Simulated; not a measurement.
Take TiO2 in the rutile structure (space group P4_2/mnm, No. 136; a = 4.592 Å, c = 2.939 Å) as the base. Axes: x, y, z lie along a, b, c of the conventional cell.

Now apply this change: compressive biaxial strain of 2.15 % in the plane normal to [001], as in epitaxy on a mismatched substrate; the out-of-plane cell vector and the atoms relax.

Levels (PAW, earlier PAW set): PBEsol (420 eV, scalar-relativistic without spin-orbit coupling); PBEsol+SOC (420 eV, noncollinear with spin-orbit coupling).

The geometry is relaxed with PBEsol.

- PBEsol gap character: direct at Γ
- PBEsol valence-band top at Γ: 0.00, -0.45, -0.45 eV
- PBEsol electron mass: 0.55 mₑ out of plane, 1.1 mₑ in plane (at Γ)
- PBEsol lowest conduction level above the VBM at special points: Γ 1.88 eV; R 1.91 eV; M 1.95 eV; X 2.60 eV

With PBEsol+SOC at the same geometry, the gap character is still direct at Γ; the valence-band top at Γ (three highest Kramers pairs, from the VBM) becomes 0.00, -0.44, -0.46 eV (PBEsol: 0.00, -0.45, -0.45 eV); the electron mass is still 0.55 mₑ out of plane, 1.1 mₑ in plane (at Γ); the lowest conduction level above the VBM at special points becomes Γ 1.88 eV; R 1.90 eV; M 1.95 eV; X 2.60 eV (PBEsol: Γ 1.88 eV; R 1.91 eV; M 1.95 eV; X 2.60 eV).

Single points use the geometry relaxed with PBEsol. Differences between runs with and without spin-orbit coupling are approximate. Effective masses come from finite differences of ±0.01 Å⁻¹. No phonon test of stability was made. The runs without spin-orbit coupling are not spin-polarised.
